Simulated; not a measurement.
A calculation on L1₀ (CuAu-type) FePd returned lattice constant a 2.725 Å, lattice parameter c 3.793 Å, formation enthalpy -0.013 eV/atom, magnetic moment on the Fe site (within its atomic sphere) 2.96 μB.

Question: Which level of theory produced these numbers?
(A) B3LYP (VWN-RPA form)
(B) PBE0
(C) rVV10
(D) PBEsol-D3(BJ)

Answer: C, rVV10

The others give: B3LYP (VWN-RPA form) 2.782 Å, 3.796 Å, -0.290 eV/atom, 3.40 μB; PBEsol-D3(BJ) 2.640 Å, 3.677 Å, -0.011 eV/atom, 2.88 μB; PBE0 2.753 Å, 3.738 Å, -0.369 eV/atom, 3.50 μB.

Unless a cell is named, each level is at its own relaxed cell (B3LYP (VWN-RPA form) 14.69, PBE0 14.17, PBEsol-D3(BJ) 12.82, rVV10 14.09 Å³/atom).

Spin-polarised runs: B3LYP (VWN-RPA form) (parallel moments), PBEsol-D3(BJ) (parallel moments), PBE0 (parallel moments), rVV10 (parallel moments).

The program's density-functional and Hartree–Fock values are scalar-relativistic unless marked +SOC, with PAW data made under PBE.
